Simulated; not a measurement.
**AlCr2C under a change: C → P**

Base system: AlCr₂C (space group P6_3/mmc, No. 194; a = 2.812 Å, c = 12.599 Å; non-magnetic).

Modification: P takes the place of C on all its sites; the structure is relaxed again.

Method: PBEsol, PAW, cutoff 420 eV, spin-orbit coupling left out. Γ-centred 20×20×3 mesh, Fermi–Dirac width 0.05 eV, for the changed cell.

```json
{
 "volume_per_atom": "12.24 Å³ (base 10.78 Å³)",
 "c/a ratio": "5.611 (base 4.481)",
 "space_group": "P6_3/mmc (No. 194) (base P6_3/mmc (No. 194))",
 "shortest_interatomic_distance": "234.8 pm (base 194.0 pm)",
 "band_gap": "zero (base zero)"
}
```

No phonon test of stability was made. As relaxed here, AlCr2P is a hypothetical phase, not in the database extracts checked. Seeded moments were not kept for C → P and the base. All final runs are without spin polarisation. AlCr2P changed shape or symmetry markedly on relaxing and may have left the parent's structure type.
